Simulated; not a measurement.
A computed series for Ta: pressure series

Base system: Ta in the bcc (W type) structure (space group Im-3m, No. 229; a = 3.2819 Å).

Cell and atoms are relaxed at each pressure.

All numbers come from an electronic-structure code, PBEsol, PAW, cutoff 420 eV, without spin-orbit coupling.

Notes on the quantities. enthalpy: H = E + PV relative to the base's energy.

```csv
change,enthalpy,lattice parameter a
base,–,3.282 Å
pressure −2 GPa,-0.22 eV/atom,…
pressure −1 GPa,-0.11 eV/atom,3.287 Å
pressure 0.9 GPa,+0.10 eV/atom,3.277 Å
pressure 2.1 GPa,+0.23 eV/atom,3.271 Å
pressure 4.5 GPa,+0.49 eV/atom,3.259 Å
pressure 9 GPa,+0.97 eV/atom,3.239 Å
pressure 15 GPa,+1.60 eV/atom,3.213 Å
pressure 22.5 GPa,+2.37 eV/atom,3.184 Å
pressure 30 GPa,+3.11 eV/atom,3.157 Å
```

Q: Fill in the withheld entries from the trend.

A: 
- pressure −2 GPa, lattice parameter a: 3.293 Å

Load acts through the strain it causes; cell and atoms are relaxed under it. Stability against distortions to lower symmetry was not tested. Competing phases were not computed; real Ta is known to stay bcc under compression throughout this range. The final runs are not spin-polarised.
